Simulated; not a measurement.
Effect of uniaxial strain ε_zz = −1.50 % on BP

Take BP in the zinc blende structure (space group F-43m, No. 216; a = 4.491 Å) as the base. Axes: x, y, z lie along the cube axes.

Perturbation: uniaxial strain ε_zz = −1.50 %, all other strain components held at zero, atoms relaxed at fixed cell.

The values are results of plane-wave PAW DFT at the LDA level (unnamed code 420 eV), spin-orbit coupling left out, not measurements. Γ-centred 13×13×13 mesh, Fermi–Dirac width 0.05 eV.

```json
[
 {"quantity": "volume per atom", "base": "11.32 Å³", "changed": "11.15 Å³", "shift": "-0.17 Å³"},
 {"quantity": "space group", "base": "F-43m (No. 216)", "changed": "I-4m2 (No. 119)", "shift": "–"},
 {"quantity": "shortest interatomic distance", "base": "3.674 bohr", "changed": "3.656 bohr", "shift": "-0.018 bohr"},
 {"quantity": "energy relative to the base (free energy F)", "base": "0 meV/atom", "changed": "+2.9 meV/atom", "shift": "+2.9 meV/atom"},
 {"quantity": "pressure (mean of the normal stresses, compression positive)", "base": "-0.1 kbar", "changed": "27.2 kbar", "shift": "+27.25 kbar"},
 {"quantity": "band gap", "base": "1.14 eV", "changed": "0.90 eV", "shift": "-0.249 eV"},
 {"quantity": "gap character", "base": "–", "changed": "indirect, Γ → Γ–M (84 % along)", "shift": "–"},
 {"quantity": "electron mass", "base": "1.3 mₑ along k, 0.22 mₑ across (off the special points)", "changed": "1.2 mₑ along k, 0.22 mₑ across (off the special points)", "shift": "–"},
 {"quantity": "valence-band top at Γ (three highest levels, from the VBM)", "base": "0.00, 0.00, 0.00 eV", "changed": "0.00, -0.15, -0.15 eV", "shift": "–"},
 {"quantity": "stress (xx, yy, zz, yz, xz, xy; compression positive)", "base": "–", "changed": "(1.35, 1.35, 5.45, 0.00, 0.00, 0.00) GPa", "shift": "–"}
]
```

Final structure:

```xyz
2
Lattice="0.0000 2.2453 2.2116 2.2453 0.0000 2.2116 2.2453 2.2453 0.0000" Properties=species:S:1:pos:R:3 pbc="T T T"
B      0.0000     0.0000     0.0000
P      1.1226     1.1226     1.1058
```

Cost of the whole job for the changed cell (relaxation, final SCF and bands): roughly 12 core-seconds.

Masses are band curvatures over ±0.01 Å⁻¹ around the edge. Along k means along the line from Γ to the band edge. Whether these cells are dynamically stable was not tested. Labels are those of the standard path for the cell's own space group.
